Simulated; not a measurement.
## Effect of W → Mo on WSe2

Take WSe₂ in the 2H-MoS2 type structure (space group P6_3/mmc, No. 194; a = 3.300 Å, c = 13.151 Å; layered, stacked along the Cartesian z axis) as the base.

Modification: every W is replaced by Mo, then cell and atoms are relaxed.

Calculations: r2SCAN+rVV10, scalar-relativistic without spin-orbit coupling. Settings: 11×11×3 k-points, 0.05 eV Fermi–Dirac smearing.

| quantity | base | changed | shift |
|---|---|---|---|
| volume per atom | 20.67 Å³ | 20.65 Å³ | -0.02 Å³ |
| density | 9.15 g/cm³ | 6.81 g/cm³ | -2.346 g/cm³ |
| lattice parameter a | 3.300 Å | 3.305 Å | +0.005 Å |
| c/a ratio | 3.985 | 3.961 | -0.0245 |
| shortest interatomic distance | 2.531 Å | 2.528 Å | -0.003 Å |
| band gap | 1.12 eV | 0.98 eV | -0.14 eV |
| gap character | indirect, Γ → k = (0.182, 0.182, 0) in the run's primitive reciprocal basis | indirect, Γ → k = (0.182, 0.182, 0) in the run's primitive reciprocal basis | – |
| smallest direct gap | 1.61 eV | 1.49 eV | -0.12 eV |
| width of the top valence band | 1.58 eV | 1.38 eV | -0.20 eV |
| valence-band top at Γ (three highest levels, from the VBM) | 0.00, -1.06, -1.29 eV | 0.00, -0.98, -1.03 eV | – |

Final structure:

```xyz
6
Lattice="3.3054 0.0000 0.0000 -1.6527 2.8625 0.0000 0.0000 0.0000 13.0921" Properties=species:S:1:pos:R:3 pbc="T T T"
Mo     0.0000     1.9083     3.2730
Mo     1.6527     0.9542     9.8190
Se     0.0000     1.9083     8.1617
Se     1.6527     0.9542     1.6156
Se     1.6527     0.9542     4.9304
Se     0.0000     1.9083    11.4764
```

Cost of the whole job for the changed cell (relaxation, final SCF and bands): very roughly 6 core-minutes.

Spin-orbit coupling, missing from the scalar runs, can matter with W. Stability against distortions was not tested.
